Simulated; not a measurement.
**Band gap of ZrSeS (P3m1, No. 156, 3 atoms in the cell; start mp-1215215) at several levels of theory**

No measured value is used here.

```json
[
 {"level (code)": "LDA", "value (eV)": "0.32"},
 {"level (code)": "PBEsol+SOC", "value (eV)": "0.24 (indirect)"},
 {"level (code)": "r²SCAN+SOC", "value (eV)": "0.61 (indirect)"},
 {"level (code)": "PBE0", "value (eV)": "1.72"},
 {"level (code)": "r²SCAN0", "value (eV)": "…"}
]
```

What belongs in the gaps?


- r²SCAN0, value (eV): 1.95

Computed values are for a static lattice. Spin–orbit coupling is included only where a level's name says +SOC; with heavier elements it mostly lowers gaps and can invert bands.  Values are at the PBE-D3(BJ) cell. Cutoffs and k meshes differ between the levels. The program's density-functional and Hartree–Fock values are scalar-relativistic unless marked +SOC, with PAW data made under PBE.

A start named mp-… is a Materials Project structure, which need not be a measured phase.
